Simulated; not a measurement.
# LiTaO3, point defects

Consider a 10-atom supercell of LiTaO₃ (space group R3c, No. 161; a = 5.191 Å, c = 13.914 Å (hexagonal axes)) at its relaxed geometry.

One neutral defect a cell, atoms relaxed at fixed cell.

Calculations: PBE/PAW, no SOC, earlier PAW set.

```csv
change,largest displacement of a host atom from its site in the perfect cell,pressure
perfect supercell,–,0.0 GPa
Ta on a Li site (antisite),0.54 Å,9.0 GPa
O vacancy,0.14 Å,0.3 GPa
Li on a Ta site (antisite),0.82 Å,4.6 GPa
O interstitial (started 1.83 Å from the nearest host atom),0.27 Å,7.5 GPa
```

Perfect LiTaO₃ is non-magnetic. The cell with the O interstitial ended with a moment of 2 μB; only one starting site was tried for it, and other sites or spin states of the defect cells may be lower in energy. The cell is small, so the values are those of an ordered compound at a high defect concentration; dilute-limit values will differ. Seeded moments were not kept for Ta on a Li site (antisite) and O vacancy.
